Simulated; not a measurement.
Zr_B+V_N in zinc-blende BN (the name describes the start): one set of geometries, relaxed with PBE, evaluated (PAW, plane waves to 420 eV, 500 eV under r2SCAN) with PBE, r2SCAN.

Set-up: 64-site cell; 2×2×2 shifted k-points; start: the B site; N 1.57 Å away; charged states image-corrected; corrections reach 2.2 eV, so highly charged states may be off by several tenths; relaxed from one start, so a lower configuration may exist; flagged in the runs: a doubtful potential alignment, a strain field that reaches the edge of the cell.

```
quantity                                       PBE  r2SCAN
--------------------------------------------  ----  ------
host gap (eV)                                 4.46    4.99
ε(+2/+1) above the VBM (eV)                   1.46    1.63
largest moment on one atom at charge +1 (μB)  0.15    0.15
```

PBE narrows the gap by 0.53 eV against r2SCAN, the highest level run, and puts the level shown 0.17 eV lower above the valence-band maximum (from the rounded values).

The program is a first-principles code.
